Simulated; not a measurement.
FeS2 (Pnnm), PBEsol, rigid bands: band gap 0.90 eV, N_c = 1.80e20 cm⁻³ and N_v = 2.23e20 cm⁻³ at 300 K, conductivity masses along y (a = (4.37, 0.00, 0.00) Å; b = (0.00, 5.33, 0.00) Å; c = (0.00, 0.00, 3.34) Å) of 1.11 mₑ (electrons) and 2.29 mₑ (holes). Take k_BT = 0.02585 eV.

Task: Find the intrinsic carrier density and the intrinsic Fermi level.

Result: n_i = √(N_c N_v) exp(−E_g/2k_BT) = 2.00e20 × exp(−17.41) = 5.5e12 cm⁻³. The level lies (k_BT/2) ln(N_v/N_c) = 3 meV from mid-gap (positive towards the conduction band). Each 0.1 eV added to the gap lowers n_i by a factor of 6.9.

Task: A film of it is 3 nm thick, with its normal along the direction named. Estimate the confinement energies in an infinite well.

Result: ħ²π²/(2m t²) = 0.376 eV·nm²/(m/mₑ × t²) gives 37.6 meV for electrons and 18.2 meV for holes, so the gap would widen to about 0.96 eV. Finite barriers and nonparabolic bands lower this, and with several valleys or bands the heaviest mass along the normal sets the lowest level, not this average.

Task: What thermal injection velocity √(2k_BT/πm) limits a ballistic channel along the direction named?

Result: 5.11e6 cm/s for electrons and 3.56e6 cm/s for holes, a ratio of √(m_h/m_e) = 1.44, for dilute carriers.

Rigid, parabolic bands with the computed gap; masses take one relaxation time for all states. Spin-orbit coupling is left out; where it splits the top of the valence band, N_v and the p-type Seebeck coefficient come out somewhat high without it.

Formula and space group known from diffraction (Crystallography Open Database), not checked to be the room-temperature form: FeS2 (Pnnm). Treated as nonmagnetic, magnetic states not searched for: FeS2 (Pnnm).
